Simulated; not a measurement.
**Effective masses and thermopower of AlAs under load (space group R3m)**

```xyz
2
Lattice="-0.0184 2.8238 2.8238 2.8238 -0.0184 2.8238 2.8238 2.8238 -0.0184" Properties=species:S:1:pos:R:3 pbc="T T T"
Al     0.0029     0.0029     0.0029
As     4.2191     4.2191     4.2191
```

Level of theory: PBEsol with spin-orbit coupling, rigid bands (plane waves, PAW). Condition of this run: uniaxial stress along [111] of 1 GPa (compression positive) (the target of the relaxation). Geometry: cell and atoms relaxed with PBEsol, then loaded as said.

```
Property                                                                                                                                                       Value
---------------------------------------------------------------------------------------------------------------------------------------  ---------------------------
band gap                                                                                                                                                     1.20 eV
electron conductivity mass (300 K, dilute)                                                                                                                   0.33 mₑ
hole conductivity mass (300 K, dilute)                                                                                                                       0.50 mₑ
effective density of states N_c (300 K)                                                                                                                  1.8e19 cm⁻³
effective density of states N_v (300 K)                                                                                                                  1.2e19 cm⁻³
density-of-states mass, electrons                                                                                                                            0.79 mₑ
density-of-states mass, holes                                                                                                                                0.61 mₑ
Seebeck coefficient, n-type 1e19 cm⁻³, 300 K                                                                                                               -263 μV/K
best n-type power factor at 300 K for τ = 10 fs (cube axis; densities from 1e16 to 1e21 cm⁻³ tried, whether or not they can be reached)  8.0 μW/(cm·K²) at 1e20 cm⁻³
Seebeck coefficient, p-type 1e19 cm⁻³, 300 K                                                                                                                282 μV/K
```

Conductivity masses, Seebeck coefficients and the power factor are those along the cube axes; transport along [111] differs from that across it, most of all for holes. Rigid bands; masses and Seebeck coefficients take one relaxation time τ for all states and one kind of carrier; polarons and phonon drag are left out.
